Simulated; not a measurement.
Some atoms of an NVE trajectory of SiC (zinc blende; 3C polytype), cell Si32C32, started from the crystal, above the temperature where the real material changes phase or loses its order [in the run: it stayed crystalline; mean temperature 2694 K (target 2760 K); density 3.00 g/cm³, volume +7 % from the start crystal's; mean pressure -0.6 GPa against a target of 0]; time step 1.0 fs, velocity Verlet. Computed with PBE (plane waves, PAW). On the run's last frame a denser k-mesh moved the forces by 0.107 eV/Å rms, the static pressure by 0.16 GPa and the free energy by -53 meV/atom, which is about how far such values are converged.

| atom | mass (u) | x y z (Å) | v (Å/fs) | F (eV/Å) |
|---|---|---|---|---|
| C4 | 12.011 | 2.76515 4.01359 3.16810 | 0.003735 0.006553 -0.003856 | 1.8595 -4.5658 1.3382 |
| C19 | 12.011 | 2.81196 6.05263 0.97844 | 0.019958 -0.017235 -0.005698 | 2.0323 -2.9267 2.2295 |
| C34 | 12.011 | 5.43009 3.88895 1.29742 | -0.022883 -0.013009 -0.015869 | -3.4515 0.1248 0.4732 |
| C35 | 12.011 | 7.40660 1.49686 1.07829 | -0.005114 0.008355 0.027985 | -2.9080 1.8560 2.1448 |

Question: Give their positions one step later.

Answer: x' = x + vΔt + FΔt²/(2m), with 1 eV/(Å·u) = 0.0096485 Å/fs².
| atom | x' y' z' (Å) |
|---|---|
| C4 | 2.76963 4.01831 3.16478 |
| C19 | 2.83274 6.03422 0.97364 |
| C34 | 5.40582 3.87599 1.28174 |
| C35 | 7.40032 1.50596 1.10713 |
